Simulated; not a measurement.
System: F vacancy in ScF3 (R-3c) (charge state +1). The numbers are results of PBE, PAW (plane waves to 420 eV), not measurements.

Settings: 96 host sites, the relaxed PBE lattice, the Γ point alone, smearing 0.01 eV, spin-restricted, no image-charge correction. Energies are static. The charge state is imposed; whether it is stable for some Fermi level was not computed. Forms of the defect that were not tried may lie lower.

Barriers: single points on a 2×2×2 k-point mesh shifted by half a step along c at the bands' geometries.

Relaxed starting cell (atoms counted from 1):

```
CELL_PARAMETERS angstrom
     11.49172     0.00000     0.00000
     -5.74586     9.95212     0.00000
      0.00000     0.00000    14.07508
ATOMIC_POSITIONS crystal
  Sc 0.15754 0.34291 0.15751
  Sc 0.16636 0.83356 0.16621
  Sc 0.66687 0.33382 0.16626
  Sc 0.66686 0.83339 0.16674
  Sc 0.00039 0.00037 0.00040
  Sc 0.99478 0.50541 0.99470
  Sc 0.50026 0.99998 0.00008
  Sc 0.49994 0.49974 0.00047
  F  0.25017 0.75001 0.24993
  F  0.75054 0.25001 0.25002
  F  0.75038 0.75000 0.25005
  F  0.07999 0.42065 0.07837
  F  0.08243 0.91512 0.08292
  F  0.58530 0.41759 0.08286
  F  0.58336 0.91652 0.08377
  F  0.24810 0.00937 0.24764
  F  0.25256 0.49104 0.25263
  F  0.75192 0.00158 0.24946
  F  0.74929 0.49847 0.25080
  F  0.09167 0.16584 0.09282
  F  0.08239 0.66744 0.08300
  F  0.58246 0.16603 0.08517
  F  0.58154 0.66545 0.08428
  F  0.01001 0.24812 0.25307
  F  0.00191 0.75130 0.25103
  F  0.49150 0.25206 0.24795
  F  0.49909 0.74910 0.24992
  F  0.33454 0.40781 0.09302
  F  0.33393 0.91765 0.08500
  F  0.83293 0.41750 0.08305
  F  0.83438 0.91825 0.08388
  Sc 0.00045 0.00026 0.49982
  Sc 0.00016 0.50010 0.50025
  Sc 0.50565 0.99481 0.50542
  Sc 0.49972 0.49960 0.49966
  Sc 0.34295 0.15741 0.34275
  Sc 0.33395 0.66682 0.33399
  Sc 0.83375 0.16632 0.33397
  Sc 0.83356 0.66666 0.33352
  F  0.08380 0.41650 0.58292
  F  0.09222 0.92132 0.57844
  F  0.57837 0.40711 0.57772
  F  0.58718 0.91182 0.58322
  F  0.42095 0.08046 0.42224
  F  0.41782 0.58588 0.41814
  F  0.91493 0.08234 0.41788
  F  0.91655 0.58335 0.41693
  F  0.08527 0.16667 0.58234
  F  0.08423 0.66728 0.58297
  F  0.58612 0.16298 0.58529
  F  0.58527 0.66309 0.58500
  F  0.40759 0.33472 0.40672
  F  0.41695 0.83313 0.41689
  F  0.91749 0.33370 0.41529
  F  0.91837 0.83432 0.41633
  F  0.33325 0.41435 0.58205
  F  0.33717 0.91489 0.58524
  F  0.83308 0.41635 0.58316
  F  0.83648 0.91494 0.58470
  F  0.16595 0.09163 0.40763
  F  0.16607 0.58223 0.41498
  F  0.66729 0.08220 0.41689
  F  0.66550 0.58151 0.41600
  Sc 0.33343 0.16673 0.83355
  Sc 0.33316 0.66658 0.83353
  Sc 0.83354 0.16707 0.83342
  Sc 0.83163 0.66870 0.83174
  Sc 0.16690 0.33326 0.66678
  Sc 0.16732 0.83357 0.66670
  Sc 0.66663 0.33306 0.66670
  Sc 0.66864 0.83135 0.66833
  F  0.41694 0.08355 0.91709
  F  0.40819 0.57849 0.92183
  F  0.92162 0.09191 0.92154
  F  0.91273 0.58706 0.91614
  F  0.25006 0.25006 0.75037
  F  0.25019 0.75010 0.75021
  F  0.75004 0.25042 0.75042
  F  0.75022 0.75092 0.75094
  F  0.41531 0.33322 0.91819
  F  0.41643 0.83272 0.91733
  F  0.91483 0.33678 0.91520
  F  0.91581 0.83629 0.91586
  F  0.24935 0.99994 0.75025
  F  0.25111 0.50026 0.74992
  F  0.75126 0.99915 0.75109
  F  0.74808 0.50171 0.74833
  F  0.16727 0.08531 0.91838
  F  0.16329 0.58530 0.91505
  F  0.66749 0.08365 0.91739
  F  0.66408 0.58483 0.91599
  F  0.99992 0.24945 0.74998
  F  0.99869 0.75140 0.74856
  F  0.50004 0.25072 0.74993
  F  0.50130 0.74866 0.75141
```
Cell charge +1.

End state 1 differs by these moves (Å; atoms that move under 0.08 Å are left out):

```
atom  element     Δx     Δy     Δz
----  -------  -----  -----  -----
1          Sc   0.00  -0.19   0.26
6          Sc   0.10  -0.05   0.07
8          Sc   0.16   0.10  -0.14
12          F   0.18  -0.02   0.03
14          F  -0.13  -0.03   0.04
16          F   0.06  -0.08   0.02
17          F   0.02   0.10  -0.17
20          F  -0.03   0.10  -0.17
23          F  -0.06  -0.08   0.03
24          F  -0.18  -0.02   0.03
26          F   0.13  -0.03   0.05
28          F   0.01  -1.48   2.07
34         Sc  -0.13   0.04  -0.06
36         Sc  -0.16   0.10  -0.14
38         Sc  -0.10  -0.05   0.06
42          F   0.00   0.09   0.07
43          F  -0.09   0.04   0.01
44          F  -0.12   0.01  -0.06
52          F   0.09  -0.01   0.12
61          F   0.01  -0.07  -0.05
62          F  -0.09  -0.02  -0.01
67         Sc   0.13   0.04  -0.05
74          F  -0.01  -0.07  -0.05
75          F   0.08  -0.02   0.00
80          F  -0.09  -0.01   0.11
91          F   0.11   0.02  -0.06
93          F   0.09   0.03   0.01
94          F   0.00   0.08   0.07
```

Q: What is the computed forward and backward barriers to end state 1 (PBE, PAW)?

A: forward 0.43 eV, backward 0.43 eV; at the saddle point atom 28 has neighbours Sc at 1.90 Å. The saddle point's order was not checked, and it lies on a symmetry element of the cell, where a band can be held.

End state 2 differs by these moves (Å; atoms that move under 0.08 Å are left out):

| atom | element | Δx | Δy | Δz |
|---|---|---|---|---|
| 1 | Sc | 0.16 | -0.28 | 0.00 |
| 5 | Sc | 0.00 | -0.11 | -0.08 |
| 6 | Sc | 0.10 | -0.06 | 0.08 |
| 9 | F | 0.04 | -0.11 | -0.03 |
| 12 | F | 0.10 | 0.05 | 0.20 |
| 16 | F | 0.08 | -0.09 | 0.03 |
| 17 | F | 1.32 | -2.29 | 0.00 |
| 20 | F | -0.10 | -0.07 | -0.20 |
| 24 | F | -0.08 | 0.14 | 0.00 |
| 26 | F | 0.10 | -0.02 | 0.03 |
| 27 | F | -0.03 | -0.10 | -0.03 |
| 28 | F | -0.11 | 0.19 | 0.00 |
| 34 | Sc | -0.09 | 0.16 | 0.00 |
| 36 | Sc | -0.16 | 0.10 | -0.12 |
| 37 | Sc | 0.00 | 0.18 | 0.12 |
| 41 | F | -0.07 | -0.04 | 0.06 |
| 42 | F | -0.01 | 0.15 | 0.10 |
| 43 | F | -0.08 | 0.11 | 0.03 |
| 44 | F | -0.06 | 0.03 | -0.08 |
| 45 | F | -0.04 | -0.13 | -0.16 |
| 49 | F | 0.07 | 0.03 | -0.06 |
| 50 | F | -0.06 | 0.12 | -0.03 |
| 51 | F | -0.13 | 0.08 | -0.10 |
| 52 | F | 0.13 | -0.03 | 0.16 |
| 53 | F | 0.00 | 0.07 | 0.08 |
| 57 | F | -0.04 | 0.07 | 0.00 |
| 60 | F | 0.05 | -0.08 | 0.10 |
| 61 | F | 0.04 | -0.08 | -0.10 |
| 73 | F | 0.06 | 0.03 | -0.05 |
| 74 | F | 0.00 | -0.14 | -0.09 |
| 75 | F | 0.08 | -0.08 | 0.00 |
| 80 | F | -0.06 | -0.04 | 0.05 |
| 82 | F | 0.12 | -0.07 | 0.09 |
| 83 | F | 0.03 | -0.11 | 0.00 |
| 88 | F | 0.00 | -0.07 | -0.05 |
| 89 | F | 0.07 | -0.03 | 0.05 |

Q: What forward and backward barriers to end state 2 does PBE, PAW give?

A: forward 0.47 eV, backward 0.47 eV; at the saddle point atom 17 has neighbours Sc at 1.90 Å. The saddle point's order was not checked, and it lies on a symmetry element of the cell, where a band can be held.
